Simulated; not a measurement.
Base system: YN in the rock salt structure (space group Fm-3m, No. 225).

```xyz
2
Lattice="0.0000 2.4478 2.4478 2.4478 0.0000 2.4478 2.4478 2.4478 0.0000" Properties=species:S:1:pos:R:3 pbc="T T T"
Y      0.0000     0.0000     0.0000
N      2.4478     2.4478     2.4478
```

Cartesian axes are those of the cell as printed.

The values are results of plane-wave PAW DFT at the r2SCAN level (unnamed code 500 eV), no spin-orbit coupling, not measurements.

Before the change:

The band gap comes out as 0.58 eV.

Now apply this change: biaxial strain −1.00 %, plane normal [001], relaxed out of plane (Cartesian); in-plane vectors clamped, the third vector and the atoms free.

Task: What does the calculation give for the band gap, in-plane stress and ratio −ε⊥/ε∥ after the change?

Result: The band gap falls by 0.06 eV to 0.52 eV; the mean in-plane stress (compression positive) amounts to +4.0 GPa; the ratio −ε⊥/ε∥ is 0.53.

No phonon test of stability was made.
